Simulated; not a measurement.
A bare Co wire along [0001], 10 atoms a period, stretched and compressed along its axis from its relaxed period of 3.602 Å, atoms relaxed at each length.

Method: PBE (plane waves to 420 eV, PAW). Mesh 1×1×16. Collinear spin, started with parallel moments, and moments remain. Isolated but for its images some 11 Å away. An idealised model, cut from the bulk lattice. It keeps the symmetry and period of its start, so it need not be a minimum against all distortions. No Hubbard term is applied. Fermi–Dirac width 0.05 eV. Buckling under compression is shut out by symmetry and the short period. Energies are free energies at a Fermi–Dirac width of 0.05 eV, from the unstrained cell.

| strain (%) | energy (meV a period) | axial force (nN) |
|---|---|---|
| -3.0 | +27 | -0.72 |
| -1.5 | +7 | -0.44 |
| 0.0 | 0 | +0.01 |
| +1.5 | +8 | +0.46 |
| +3.0 | ? | ? |
| +6.0 | ? | ? |

Some entries are withheld; supply them.


- +3.0, energy (meV a period): +30
- +3.0, axial force (nN): +0.77
- +6.0, energy (meV a period): +88
- +6.0, axial force (nN): +1.14
